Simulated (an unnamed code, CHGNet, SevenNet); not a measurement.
Tetragonal perovskite PbTiO3: properties by level of theory

Reference values: elastic constant C11 237 GPa (measured, room temperature, not corrected to a static lattice; as tabulated in arXiv:0803.1729); elastic constant C44 69 GPa (measured, room temperature, no zero-point or thermal correction; as tabulated in arXiv:0803.1729).

| level (code) | elastic constant C11 (GPa) | elastic constant C44 (GPa) | polycrystal shear modulus (GPa) |
|---|---|---|---|
| CHGNet 0.3.0 (CHGNet) | 125 | 23.9 | 25.7 |
| SevenNet-0 (SevenNet) | 155 | 28.2 | 33.5 |
| LDA (unnamed code) | 286 | 61.7 | 61.5 |
| PBE (unnamed code) | 170 | 32.7 | 38.1 |
| HSE06 (unnamed code) | 196 | 43.0 | 44.7 |

Differences from the reference values (errors of the level alone only where the reference is corrected to a static lattice):

```tsv
level	elastic constant C11 (%)	elastic constant C44 (%)
CHGNet 0.3.0	-47	-65
SevenNet-0	-35	-59
LDA	+21	-10.6
PBE	-28	-53
HSE06	-17.3	-38
```

Nearest: elastic constant C11, not ranked (reference at room or unstated temperature); elastic constant C44, not ranked (reference at room or unstated temperature).

Machine-learned potentials (CHGNet 0.3.0, SevenNet-0) are trained on DFT data, which may include these solids.

The unnamed code's density-functional and Hartree–Fock values are scalar-relativistic unless marked +SOC, with PAW data made under PBE.

Unless a cell is named, each level is at its own relaxed cell (CHGNet 0.3.0 14.49, SevenNet-0 14.26, LDA 12.05, PBE 14.10, HSE06 13.59 Å³/atom). PBE, HSE06 and both learned potentials relax to a cell stretched far too much along c (the known supertetragonal fault of PBE): a and c are 3.84 and 4.78 Å in PBE, 3.81 and 4.69 Å in HSE06, but 3.85 and 4.05 Å in LDA. Their elastic constants belong to these stretched cells, not to the measured one.

Differences are worked out from the printed values.

The computed numbers hold no vibrational or temperature effects.

The unnamed code is a quantum-chemistry and plane-wave program.
